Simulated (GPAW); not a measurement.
A relaxation of the atoms of zinc-blende BP (R3m at the start, with one atom displaced; 2 atoms in the cell) with GPAW.

Method: PBE, real-space grid, GPAW PAW datasets PBE (gpaw-data 1.0.1) (GPAW).

The change in words: one atom moved by 0.15 angstrom; convergence.density: default → 1e-05 e/electron; optimizer: default → BFGS; fmax: default → 0.001 eV/Å. Reference geometry:
```xyz
2
Lattice="0.0000 2.2814 2.2814 2.2814 0.0000 2.2814 2.2814 2.2814 0.0000" Properties=species:S:1:pos:R:3 pbc="T T T"
B      0.0000     0.0000     0.0000
P      1.1407     1.1407     1.1407
```

Reference input (self-consistent single point, DFT PBE, real-space grid, GPAW PAW datasets PBE (gpaw-data 1.0.1)): mode = fd; h = 0.2 Å; xc = PBE; kpts = 7 7 7; mesh shift (steps) = 0 0 0; occupations.name = fermi-dirac; occupations.width = 0.05 eV; nbands = -4; convergence.bands = -2; symmetry.symmorphic = false; symmetry.tolerance = 0.0005; maxiter = 150. This run's input differs from it in these lines:

```diff
@@ -1,2 +1,3 @@
 from ase import Atoms
+from ase.optimize import BFGS
 from gpaw import GPAW, FermiDirac
@@ -7,3 +8,3 @@
                     [2.281350, 2.281350, 0.000000]],
-              positions=[[0.000000, 0.000000, 0.000000],
+              positions=[[0.086605, 0.086605, 0.086605],
                          [1.140675, 1.140675, 1.140675]],
@@ -17,3 +18,3 @@
             nbands=-4,
-            convergence={'bands': -2},
+            convergence={'density': 1e-05, 'bands': -2},
             symmetry={'symmorphic': False, 'tolerance': 0.0005},
@@ -23,2 +24,8 @@
 atoms.calc = calc
+
+opt = BFGS(atoms, logfile='-')
+converged = opt.run(fmax=0.001, steps=40)
+print('Relaxation converged:', converged)
+print('Cell:', atoms.cell.cellpar().round(4))
+print(atoms.get_scaled_positions().round(5))
```

Output, abridged:

```
     iter     time        total  log10-change:
                         energy   eigst   dens
iter:   1 --:--:--   -13.061480   +1.48
iter:   2 --:--:--   -13.033336   +0.69  -0.72
iter:   3 --:--:--   -12.610464   +0.36  -0.75
iter:   4 --:--:--   -12.561627   +0.01  -1.05
iter:   5 --:--:--   -12.550471   -0.56  -1.24
iter:   6 --:--:--   -12.549940   -0.88  -1.66
iter:   7 --:--:--   -12.544812   -1.19  -1.65
iter:   8 --:--:--   -12.540363   -1.54  -1.79
iter:   9 --:--:--   -12.540121   -1.91  -2.42
iter:  10 --:--:--   -12.540121c  -2.21  -2.86
iter:  11 --:--:--   -12.540101c  -2.44  -2.91
   [... lines left out ...]
iter:  19 --:--:--   -12.540096c  -4.43  -4.47
iter:  20 --:--:--   -12.540096c  -4.68  -4.53
iter:  21 --:--:--   -12.540096c  -4.94  -5.08c
iter:  22 --:--:--   -12.540096c  -5.17  -5.15c
iter:  23 --:--:--   -12.540096c  -5.47  -5.12c
iter:  24 --:--:--   -12.540096c  -5.73  -5.39c
iter:  25 --:--:--   -12.540096c  -6.03  -5.47c
   [... 2 lines left out ...]
iter:  28 --:--:--   -12.540096c  -6.69  -6.14c
iter:  29 --:--:--   -12.540096c  -6.90  -6.21c
iter:  30 --:--:--   -12.540096c  -7.17  -6.22c
iter:  31 --:--:--   -12.540096c  -7.34  -6.39c
iter:  32 --:--:--   -12.540096c  -7.43c -6.43c
Converged after 32 iterations.

Dipole moment: (-5.957965, -5.957965, -5.957965) |e|*Ang

Energy contributions relative to reference atoms: (reference = -9972.403226)

Kinetic:        +13.081766
Potential:      -11.395633
External:        +0.000000
XC:             -14.368570
Entropy (-ST):   -0.000180
Local:           +0.142431
SIC:             +0.000000
--------------------------
Free energy:    -12.540186
Extrapolated:   -12.540096

Showing only first 2 kpts
 Kpt  Band  Eigenvalues  Occupancy
  0     2      8.68422    1.93877
  0     3      8.68422    1.93877
  0     4     10.84041    0.00000
  0     5     10.84041    0.00000

  1     2      5.02290    2.00000
  1     3      7.10699    2.00000
  1     4     11.80321    0.00000
  1     5     12.63638    0.00000

Fermi level: 8.85698

Gap: 0.402 eV
Transition (v -> c):
   [... lines left out ...]
Direct gap: 2.156 eV
Atomic positions and initial magnetic moments
Free energy:    -12.761373
Fermi level: 8.70761
Gap: 1.027 eV
Direct gap: 2.997 eV
Atomic positions and initial magnetic moments
Free energy:    -12.786188
Fermi level: 8.62294
Gap: 1.232 eV
   [... lines left out ...]
Direct/indirect transitions are different
Direct gap: 3.373 eV
Transition at: (s=0, k=0, n=3, [0.00, 0.00, 0.00])

Forces in eV/Ang:
  0 B     0.00041    0.00041    0.00041
  1 P    -0.00009   -0.00009   -0.00009

BFGS:   23 --:--:--      -12.794287        0.000707
Relaxation converged: True
Cell: [ 3.2263  3.2263  3.2263 60.     60.     60.    ]
[[0.99985 0.99985 0.99985]
 [0.24974 0.24974 0.24974]]
Energy (eV): -12.794287
```

The run converged. 

Summary of the result:
- Free energy E − TS (from the program's reference atoms): -12.7943 eV
- Top of the valence band (on the code's own zero): 8.00 eV
- Gap on the k-point mesh: 1.26 eV
- Relaxation steps: 23

The starting cell has typed, rounded lattice constants, without a prior relaxation at this level. Its lattice was rescaled by up to half a per cent. For this run, on top of that: one atom moved by 0.15 angstrom. The cell was held fixed, and the atoms went back almost exactly to their zinc-blende positions.

Cost on one core of a shared machine: roughly 4 min.
